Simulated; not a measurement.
SrO under load (space group I4/mmm), the program with PBE, rigid bands. Condition of this run: uniaxial stress along [001] of -9 GPa (compression positive) (the target of the relaxation). Band gap 3.18 eV, N_c = 2.41e19 cm⁻³ and N_v = 2.19e20 cm⁻³ at 300 K, conductivity masses along y (a = (0.00, 2.52, 2.83) Å; b = (2.52, 0.00, 2.83) Å; c = (2.52, 2.52, 0.00) Å) of 0.588 mₑ (electrons) and 0.830 mₑ (holes). Take k_BT = 0.02585 eV.

Problem. What thermal injection velocity √(2k_BT/πm) limits a ballistic channel along the direction named?

Solution. 7.02e6 cm/s for electrons and 5.91e6 cm/s for holes, a ratio of √(m_h/m_e) = 1.19, for dilute carriers.

Problem. A film of it is 3 nm thick, with its normal along the direction named. Estimate the confinement energies in an infinite well.

Solution. ħ²π²/(2m t²) = 0.376 eV·nm²/(m/mₑ × t²) gives 71.1 meV for electrons and 50.3 meV for holes, so the gap would widen to about 3.30 eV. Finite barriers and nonparabolic bands lower this, and with several valleys or bands the heaviest mass along the normal sets the lowest level, not this average.

Problem. Find the intrinsic carrier density and the intrinsic Fermi level.

Solution. n_i = √(N_c N_v) exp(−E_g/2k_BT) = 7.26e19 × exp(−61.50) = 1.4e-7 cm⁻³. The level lies (k_BT/2) ln(N_v/N_c) = 29 meV from mid-gap (positive towards the conduction band). Each 0.1 eV added to the gap lowers n_i by a factor of 6.9.

Rigid bands with the computed gap; masses take one relaxation time for all states. Spin-orbit coupling is left out; where it splits the top of the valence band, N_v and the p-type Seebeck coefficient come out somewhat high without it. Geometry: cell and atoms relaxed with PBEsol.
